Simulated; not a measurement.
# Response to strain in CoCl2

The parent structure is CoCl₂ (space group R-3m, No. 166; a = 3.5254 Å, c = 17.1564 Å (hexagonal axes); ferromagnetic; layered, stacked along the Cartesian z axis). Axes: x lies along a and z along c of the hexagonal cell.

Strains are applied to the cell and any free atomic positions relax; under biaxial strain the out-of-plane vector relaxes too.

The values are results of an electronic-structure code, r2SCAN+rVV10, PAW, cutoff 500 eV, scalar-relativistic without spin-orbit coupling, not measurements.

Notes on the quantities. energy relative to the base: free energy F; pressure: mean of the normal stresses, compression positive.

```tsv
change	band gap	energy relative to the base	pressure
base	1.51 eV	0 meV/atom	0.0 kbar
biaxial strain −1.47 %, plane normal [001], relaxed out of plane	1.46 eV	___	10.9 kbar
biaxial strain −0.29 %, plane normal [001], relaxed out of plane	1.50 eV	+0.1 meV/atom	2.1 kbar
biaxial strain +2.06 %, plane normal [001], relaxed out of plane	1.59 eV	___	-13.6 kbar
```

Q: What belongs in the blanks?

A: 
- biaxial strain −1.47 %, plane normal [001], relaxed out of plane, energy relative to the base: +3.0 meV/atom
- biaxial strain +2.06 %, plane normal [001], relaxed out of plane, energy relative to the base: +5.5 meV/atom

Gaps are Kohn–Sham eigenvalue differences; semilocal functionals usually give less than the measured gap. Whether these cells are dynamically stable was not tested. No Hubbard U is applied and the magnetic state is the run's own (CoCl2 ferromagnetic); small cells can't hold the antiferromagnetic order that many such compounds have, so gaps and moments can be off.
